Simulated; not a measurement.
Functionals compared on monolayer 1T PbI2, in the program (plane waves, PAW). The structure was relaxed with PBE; the other rows are single points on it. Cutoff 420 eV (500 eV for r2SCAN). HSE06, run on the coarser mesh 6x6x1 and not in the table, gives a gap of 3.29 eV on that mesh.

Set-up: 3 atoms; mesh 9x9x1; 0.025 eV smearing; dipole correction on; all atoms relaxed; symmetry of the start imposed; no spin, no spin-orbit, no U. These notes are the PBE run's.

| functional | gap of the slab on its k-mesh (eV) | highest filled level below the top vacuum level (eV) | rough cost of the single point |
|---|---|---|---|
| PBE | 2.52 | 6.46 | – |
| LDA | 2.35 | 6.68 | about 14 core-seconds (a rough figure) |
| PBEsol | 2.44 | 6.49 | about 17 core-seconds (a rough figure) |
| r2SCAN | 2.93 | 6.75 | roughly 30 core-seconds |

The program is a code for electronic structure.
